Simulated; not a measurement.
Terminations of the (111)B surface of zinc-blende InP (P plane on top), measured from the surface '2x2 with 3 H on 4 top atoms'. Atoms come from or go to: Al: fcc Al, H: ½ H2(g), In: tetragonal indium, O: ½ O2(g), Si: silicon. ΔE is the energy of forming the row's surface from that one (negative: more stable at these reservoirs); the vacuum level's shift is aligned on the shared bottom. No zero-point or thermal terms. These are constructed structures in small cells; real faces may alloy, dewet or reconstruct in larger ones, and not all known structures of the face are among them. Slabs of about 14 Å, Fermi-Dirac smearing of 0.025 eV. Bottom of the slabs: H caps. Relaxed from the named starts with such symmetry as they have, on meshes of like density; energies extrapolated to zero smearing; spin only where a row says so; no spin-orbit coupling, no U. Brackets mark spin-polarised runs, whose order is one that fits the cell. Where a second, spin-polarised start was run, the lower counts. A dash marks a value that is undefined for that row (no clear gap, or no work function of a gapped slab) or was not read reliably on its mesh.

The numbers are results of PBE (plane waves to 420 eV, PAW), not measurements.

```json
[
 {"surface": "In trimer, 2x2", "atoms added per 1x1": "-0.75 H, +0.75 In", "ΔE per 1x1 (eV)": "(withheld)", "slab gap (eV)": "–", "shift of the vacuum level (eV)": "-0.60"},
 {"surface": "2x2 Al adatom at H3", "atoms added per 1x1": "+0.25 Al, -0.75 H", "ΔE per 1x1 (eV)": "(withheld)", "slab gap (eV)": "–", "shift of the vacuum level (eV)": "0.41"},
 {"surface": "2x2 with 3 OH on 4 top atoms [spin start, no net moment]", "atoms added per 1x1": "+0.75 O", "ΔE per 1x1 (eV)": "-1.46", "slab gap (eV)": "(withheld)", "shift of the vacuum level (eV)": "0.06"},
 {"surface": "2x2 with 3 H on 4 top atoms", "atoms added per 1x1": "none", "ΔE per 1x1 (eV)": "0.00", "slab gap (eV)": "1.02", "shift of the vacuum level (eV)": "0.00"},
 {"surface": "2x2 Si adatom at T4 (3 P–Si bonds formed) [spin, 0.9 μB a cell]", "atoms added per 1x1": "-0.75 H, +0.25 Si", "ΔE per 1x1 (eV)": "0.78", "slab gap (eV)": "–", "shift of the vacuum level (eV)": "0.56"}
]
```

### Question
Some entries are withheld; supply them.

### Answer

- In trimer, 2x2, ΔE per 1x1 (eV): 0.62
- 2x2 Al adatom at H3, ΔE per 1x1 (eV): 0.48
- 2x2 with 3 OH on 4 top atoms [spin start, no net moment], slab gap (eV): 0.69
